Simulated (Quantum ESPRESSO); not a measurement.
# A series of runs on MoTe2 (P1, 6 atoms in the cell)

```yaml
crystal:
  lattice:
    - [1.76000, -3.04841, 0.00000]
    - [1.76000, 3.04841, 0.00000]
    - [0.00000, 0.00000, 13.96000]
  atoms:
    - { symbol: Te, position: [0.33273, 0.66860, 0.88049] }
    - { symbol: Te, position: [0.66997, 0.33650, 0.37506] }
    - { symbol: Te, position: [0.67944, 0.34207, 0.12304] }
    - { symbol: Te, position: [0.32353, 0.66167, 0.62011] }
    - { symbol: Mo, position: [0.33006, 0.64893, 0.25411] }
    - { symbol: Mo, position: [0.66428, 0.34224, 0.74719] }
```

Base run A: PBE, PSlibrary PAW (PBE) pseudopotentials run with Quantum ESPRESSO 7.5, self-consistent single point.

Its settings: ecutwfc = 55 Ry; ecutrho = 330 Ry; occupations = smearing; smearing = gauss; degauss = 0.00147 Ry; potentials = {Te: Te.pbe-n-kjpaw_psl.1.0.0.UPF, Mo: Mo.pbe-spn-kjpaw_psl.1.0.0.UPF}; K_POINTS = automatic 5 5 1 0 0 0; conv_thr = 1e-10 Ry; mixing_beta = 0.7.

The starting cell has typed, rounded lattice constants, without a prior relaxation at this level. Its atoms were displaced at random from the sites of space group no. 194. Spin-orbit coupling is off. In the base run, with a pressure of about 4 GPa the cell is away from its equilibrium volume at this level. In the base run, forces exceed 1 eV/Å.

A dash stands where there is no value to compare (another energy zero or no entropy term, no result, no spin, no clean gap, or a mesh too coarse for one). 

Run A gave: pressure (GPa) 4.38; largest force (eV/Å) 2.055; gap on the mesh (eV) 0.518.

Runs:
- B: vdw_corr: default → grimme-d2 [PBE-D2]
- C: vdw_corr: default → grimme-d3; dftd3_version: default → 3; dftd3_threebody: default → false [PBE-D3(0)]
- D: vdw_corr: default → grimme-d3; dftd3_version: default → 4; dftd3_threebody: default → false [PBE-D3(BJ)]
- E: vdw_corr: default → grimme-d3; dftd3_version: default → 4; dftd3_threebody: default → true [PBE-D3(BJ) with three-body term]
- F: input_dft: default → rpbe; vdw_corr: default → grimme-d3; dftd3_version: default → 4; dftd3_threebody: default → true [RPBE-D3(BJ) with three-body term]

Q: What does run B change against A?

A: The pressure goes from 4.38 to 2.46 GPa, the largest force goes from 2.055 to 2.030 eV/Å and the gap on the mesh stays at 0.518 eV.

Q: What does run C change against A?

A: The pressure goes from 4.38 to 2.10 GPa, the largest force hardly changes (2.055 to 2.053 eV/Å) and the gap on the mesh stays at 0.518 eV.

Q: What does run E change against A?

A: The pressure goes from 4.38 to 1.37 GPa, the largest force moves little (2.055 to 2.053 eV/Å) and the gap on the mesh stays at 0.518 eV.

```csv
run,pressure (GPa),largest force (eV/Å),gap on the mesh (eV),dispersion energy (eV/atom)
A,4.38,2.055,0.518,–
B,2.46,2.030,0.518,-0.429
C,2.10,2.053,0.518,-0.333
D,0.93,2.053,0.518,-0.537
E,1.37,2.053,0.518,-0.503
F,-15.86,2.204,0.546,-2.659
```
